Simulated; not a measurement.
Given:

End structure of the (21-32) surface of hcp Zn in its 1x1 cell, outermost plane spacing 0.27 Å in the ideal cut (one of several cuts of this face):

```xyz
26
Lattice="5.7201 0.0000 0.0000 -2.4341 6.5427 0.0000 0.0000 0.0000 26.5000" Properties=species:S:1:pos:R:3 pbc="T T T"
Zn     2.3269     4.6040     8.7524
Zn     0.7097     0.0770     8.3624
Zn     4.1306     0.5576     9.2699
Zn     0.5408     2.5627     8.8589
Zn     3.8552     2.9688    10.1298
Zn    -0.1367     4.9821     9.5306
Zn     3.3687     5.4227    11.1375
Zn     1.9390     0.9549    10.5510
Zn    -0.4123     1.3502    11.7677
Zn     1.4263     3.4283    11.3219
Zn    -0.9700     3.7463    12.6746
Zn     0.8591     5.8347    12.1439
Zn    -1.5905     6.1840    13.5436
Zn     2.8075     1.7170    12.9564
Zn     0.3579     2.0663    14.3561
Zn     2.1870     4.1547    13.8254
Zn    -0.2093     4.4726    15.1781
Zn     1.6293     6.5508    14.7323
Zn     1.7121     0.4034    15.9490
Zn     3.5684     2.4783    15.3625
Zn     1.3537     2.9189    16.9694
Zn     3.0820     4.9322    16.3702
Zn     0.6763     5.3383    17.6411
Zn     5.2406     0.8007    17.2301
Zn     2.9414     1.2813    18.1376
Zn     4.6102     3.2970    17.7476
```

Model: 26-atom slab, 10.1 Å thick at the start (thin: gaps and levels are the slab's own), 7x6x1 mesh, Fermi-Dirac 0.1 eV, dipole correction, all atoms relaxed; start symmetry kept, larger cells not searched; no spin, no spin-orbit, no U.

**Question.** Give the surface energy (mean of both faces) at the level PBE.

**Answer.** 0.84 J/m²

**Question.** Predict the work function of the top face from PBE.

**Answer.** 4.13 eV
